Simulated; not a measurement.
Cu on the Li site (Cu_Li) in rock-salt LiF (start: the Li site; 64-site cell, 2×2×2 shifted sampling), F-rich (Δμ(Li) = -5.89 eV, Δμ(Cu) = -4.50 eV, bounded by CuF2 (P2_1/c); only phases computed here count, gases as isolated molecules at 0 K). Method: PBE, PAW (plane waves to 420 eV). In charge state 0 (not spin-polarised) the formation energy is 3.59 eV. The crystal has 5.94 × 10^22 Li sites per cm³.

Estimate the equilibrium concentration at 1300 K in the dilute limit, leaving out vibrational entropy and degeneracy. LiF melts below this temperature, so the result is a formal extrapolation for the solid.

kT = 0.1120 eV; c = N exp(−E_f / kT) = 5.94 × 10^22 × exp(−32.0) ≈ 7 × 10^8 cm^-3. An error of 0.2 eV in E_f moves this by a factor of 6.
